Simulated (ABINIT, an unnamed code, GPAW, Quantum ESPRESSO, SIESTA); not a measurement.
## One structure in several programs: Cl (P1, 4 atoms in the cell)

Self-consistent single point.

```
Cl
1.0
    2.24000    -3.12000     0.00000
    2.24000     3.12000     0.00000
    0.00000     0.00000     8.26000
Cl
4
Direct
  0.87731   0.88016   0.89943
  0.62048   0.61789   0.39772
  0.38146   0.37820   0.60284
  0.12075   0.12376   0.10000
```

Shared settings, as the unnamed code writes them: kpoints.mp_grid.grid = 3 3 2; scf.occupations.method = fermi_dirac; scf.occupations.width = 0.02 eV. Potentials and cutoffs stand in the table.

| code | model | pressure (GPa) | largest force (eV/Å) | gap on the mesh (eV) | cutoff |
|---|---|---|---|---|---|
| Quantum ESPRESSO | PBE, PseudoDojo standard norm-conserving (PBE) pseudopotentials | 1.36 | 0.601 | 2.539 | 60 Ry |
| ABINIT | PBE, norm-conserving pseudopotentials (PseudoDojo nc-sr-05 PBE standard) | 1.35 | 0.601 | 2.539 | 29 Ha |
| GPAW | PBE, GPAW PAW datasets PBE (gpaw-data 1.0.1) | 1.37 | 0.701 | 2.558 | 550 eV |
| SIESTA | GGA PBE, numerical atomic orbitals TZP, PseudoDojo PBE standard norm-conserving potentials (rewritten from UPF to PSML) | 0.78 | 1.318 | 2.558 | grid 300 Ry |
| unnamed code | PBE, default PAW files | 1.42 | 0.620 | 2.560 | default |

Size of the force on each atom (eV/Å): Sizes of forces hide their directions.

```
code                Cl1    Cl2    Cl3    Cl4
----------------  -----  -----  -----  -----
Quantum ESPRESSO  0.599  0.195  0.192  0.601
ABINIT            0.599  0.195  0.192  0.601
GPAW              0.698  0.283  0.281  0.701
SIESTA            1.316  0.871  0.869  1.318
unnamed           0.617  0.210  0.207  0.620
```

Gaps are read on the mesh.

The spread over the programs that give each value: pressure within 0.64 GPa; largest force within 0.717 eV/Å; gap on the mesh within 0.021 eV.

SIESTA uses small atom-centred bases, whose incompleteness enters pressures, forces and empty levels differently from a plane-wave cutoff. The unnamed code's pressure is given at a fixed set of plane waves, as the other plane-wave codes print theirs. In the force vectors, GPAW (by 0.091) and SIESTA (by 0.708) lie more than 0.08 eV/Å from the median of the plane-wave programs.

On the base mesh (7 7 3) the same programs gave: the unnamed code pressure 1.45 GPa, gap on the mesh 2.560 eV; Quantum ESPRESSO pressure 1.39 GPa, gap on the mesh 2.539 eV; ABINIT pressure 1.38 GPa, gap on the mesh 2.539 eV; GPAW pressure 1.39 GPa, gap on the mesh 2.558 eV; SIESTA pressure 0.81 GPa, gap on the mesh 2.558 eV.

The starting cell has typed, rounded lattice constants, without a prior relaxation at this level. Its atoms were displaced at random from the sites of space group no. 64.

Left out of this page: CP2K (on another mesh).

Keys are those of the unnamed code.
